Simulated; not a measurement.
**Evanescent states of Se (P3_121, 3 atoms a cell, 24.5 Å³ an atom) along the normal of (001)**

Calculation: r2SCAN (plane waves, PAW).

The cell was relaxed with PBE-D3(BJ), which packs selenium's chains too closely and so narrows the gap. The gap is uncorrected, and κ follows it; spin-orbit coupling is left out. Mid-gap values are interpolated between the computed energies.

Energies count from the valence-band top; κ is the least over a 12×12 mesh across the current.

```tsv
E (eV)	κ (1/Å)	where
0.03	0.023	off Γ
0.07	0.049	off Γ
0.12	0.061	off Γ
0.17	0.071	off Γ
0.23	0.078	off Γ
0.28	0.084	off Γ
0.33	0.089	off Γ
0.38	0.087	off Γ
0.42	0.081	off Γ
0.47	0.075	off Γ
0.53	0.068	off Γ
0.57	0.059	off Γ
0.62	0.049	off Γ
0.68	0.034	off Γ
```

### Question
How thick must the barrier be to attenuate the transmission by 10^4 when the electrodes' Fermi level lies at 0.12 eV, and what attenuation does that film give at 0.28 eV?

### Answer
d = 4 ln 10 / (2 × 0.061) = 75.5 Å. At 0.28 eV it gives 4 × 0.084/0.061 = 5.5 decades.
